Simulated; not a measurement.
N vacancy in wurtzite AlN, relaxed from 2 sites or starts (the N site, a neighbour pushed 0.95 Å away from the vacancy, along c; the N site, a neighbour pushed 0.95 Å away from the vacancy); at each charge the lowest end counts.

Level of theory: PBE, PAW (plane waves to 420 eV). Set-up: 96-site cell; 2×2×2 shifted k-points; host gap 4.03 eV; charged states image-corrected; not converged in cell size; flagged in the runs: for some of the defects a host whose relaxation on this sampling wasn't shown to rest, a strain field that reaches the edge of the cell.

```csv
charge,neighbours at the lowest end (Å),"corrected energy + q E_VBM, against the first (eV)"
+2,"Al 2.10, Al 2.10, Al 2.12, Al 2.29",0.00
+1,"Al 1.95, Al 1.95, Al 1.95, Al 2.00",0.14
0,"Al 1.86, Al 1.88, Al 1.88, Al 1.92",3.43
```

Only charges from +2 to 0 were run; +3, which may be lower near the valence-band maximum, and negative charges weren't. The lines E(q) + q E_F give the most stable of these three charges, which changes above the valence-band maximum at (+2/+1) at 0.14 eV; (+1/0) at 3.29 eV.
